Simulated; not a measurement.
**Effect of isotropic strain +1.20 % on MoTe2**

The parent structure is MoTe$_{2}$ (space group P6_3/mmc, No. 194; a = 3.434 Å, c = 13.329 Å; layered, stacked along the Cartesian z axis).

Modification: the cell is scaled by 1.0120 in all directions; the atoms relax in the strained cell.

Method: PBEsol-D3(BJ), scalar-relativistic without spin-orbit coupling. Settings: 11×11×3 k-points, 0.05 eV Fermi–Dirac smearing.

The volume per atom increases by 0.827 Å³ (22.69 Å³ → 23.51 Å³) and the shortest interatomic distance goes up by 0.011 Å to 2.699 Å. The energy goes up by 5.6 meV/atom and the pressure (mean of the normal stresses, compression positive) goes from zero to -2.09 GPa. The band gap rises by 0.13 eV (0.33 eV → 0.46 eV) and the gap character remains indirect, K–Γ (81 % along) → K–Γ (44 % along). The smallest direct gap grows by 0.17 eV (0.79 eV → 0.96 eV) and the mean gap deformation potential ΔEg/Δln V is +3.7 eV. The largest internal atomic displacement amounts to 0.032 Å.

With Te present, leaving out spin-orbit coupling can change the band edges. Stability against distortions was not tested.
